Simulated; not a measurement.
Input and output of a self-consistent single point for SiGeN2O (P2_1, 10 atoms in the cell) (unnamed code).

Method: HSE06, default PAW files made with PBE (plane waves; the unnamed code).

```xyz
10
Lattice="5.2944 0.0000 0.0000 0.0000 4.9238 0.0000 -2.3992 0.0000 4.7247" Properties=species:S:1:pos:R:3 pbc="T T T"
Si     2.2786     1.5482     2.4479
Si     0.6166     4.0101     2.2768
Ge    -0.3183     1.5566     0.8299
Ge     3.2135     4.0184     3.8947
N      0.0438     3.3242     0.8202
N      2.8515     0.8623     3.9044
N      2.0773     3.2235     2.7153
N      0.8179     0.7616     2.0094
O      3.3220     1.1995     1.2660
O     -0.4267     3.6614     3.4586
```

Reference input (self-consistent single point, DFT, HSE06, plane waves, default PAW files made with PBE): basis.ecutwfc = 30.9 Ry; kpoints.mp_grid.grid = 3 3 3; hamiltonian.xc = hse06; hamiltonian.pseudopotentials = {kind: paw} (the program's default PAW files); scf.occupations.method = fermi_dirac; scf.occupations.width = 0.0007 Ry. This run's input differs from it in these lines:

Unnamed-code input:
```diff
@@ -17,3 +17,3 @@
 basis:
-  ecutwfc: 30.9 Ry
+  ecutwfc: 27.9 Ry
 kpoints:
```

Output (repeated stretches shortened):

```
   [... inner SCF lines left out ...]
SCF 1 stopped early in 2 iterations: F = -12537.694370 eV  dr2 = 9.62e-4
Functional: x = pbe(κ = 0.804, μ = 0.2195149727645171) + 0.25 (exact − pbe) at short range (hse, ω = 0.20786987370883472 Å⁻¹), c = pbe(β = 0.06672455060314922); HSE06 as pw.x's `hse` composes it (authors' and Libxc's form: `xc: wpbeh`)
Exchange kernel: α = 0.2500, screened, ω = 0.2079 Å⁻¹, Wigner–Seitz truncation, v(0) = 1029.3987 eV·Å³, q-mesh 3×3×3, nearest image of the exchange supercell L = 14.77 Å, pair-density grid 24×24×24, without the augmentation charges, whose exchange [...]
   [... lines left out ...]
hybrid outer 2: dexx = +8.009e-7 eV, tail = 3.61e-8 eV, Δε = 1.96e-3 eV (about 5.14e-5 eV left of the loop's levels), ΔF = 1.08e-2 eV/Å (tail 1.38e-3)
Exchange kernel: α = 0.2500, screened, ω = 0.2079 Å⁻¹, Wigner–Seitz truncation, v(0) = 1029.3987 eV·Å³, q-mesh 3×3×3, nearest image of the exchange supercell L = 14.77 Å, pair-density grid 24×24×24, without the augmentation charges, whose exchange [...]
SCF 4 converged in 2 iterations: F = -12540.465828 eV  dr2 = 5.61e-10
hybrid outer 3: dexx = +4.810e-10 eV, tail = 1.38e-9 eV, Δε = 3.72e-5 eV (about 1.21e-5 eV left of the loop's levels), ΔF = 1.33e-4 eV/Å (tail 1.04e-4)
hybrid SCF converged: 3 outer / 14 inner (+2 warm-up), last move |dexx| = 4.81e-10 eV, tail = 1.38e-9 eV
Stability not checked (fock_operator)
Free energy (F): -12540.465828 eV
Frozen-core exchange: fock
Internal energy: -12540.465828 eV  (E = F + TS)
E sigma→0 (E₀):  -12540.465828 eV
Fermi energy:    8.014626 eV
--- Forces (eV/Å), atoms counted from 1 ---
  atom   1  Si    -0.04951830     0.00923723    -0.03196086
  atom   2  Si     0.04951830     0.00923723     0.03196086
  atom   3  Ge    -0.03824921    -0.03527583     0.01626233
  atom   4  Ge     0.03824921    -0.03527583    -0.01626233
   [... lines left out ...]
  atom  10  O     -0.18220427    -0.02948883     0.09614936
--- Stress (GPa, compression-positive) ---
        5.007850       0.000000      -0.001056
        0.000000       5.394552       0.000000
       -0.001052       0.000000       5.340347
  P = ⅓ Tr σ = 5.2476 GPa (52.476 kbar)
  The stress holds the Pulay correction. Without it, at fixed plane waves, as pw.x and ABINIT print it: P = 3.6370 GPa
```

The run converged, with 16 iterations in all over 4 SCF loops. Against the reference run the free energy goes up by 10.3 meV/atom, the pressure hardly changes (5.24 to 5.25 GPa), the largest force hardly changes (0.213 to 0.208 eV/Å) and the gap on the mesh hardly changes (5.729 to 5.725 eV).

The starting cell comes from a database of computed structures (which also holds hypothetical and non-ambient phases and stackings), without a prior relaxation at this level. Its lattice was rescaled by a random factor within 2.5 % of one. The unnamed code's pressure includes its estimate of the finite-basis (Pulay) stress. Without the estimate this run gives 3.64 GPa. The cutoff lies below the one recommended for these files.

Cost on one core of a shared machine: roughly 2 min.
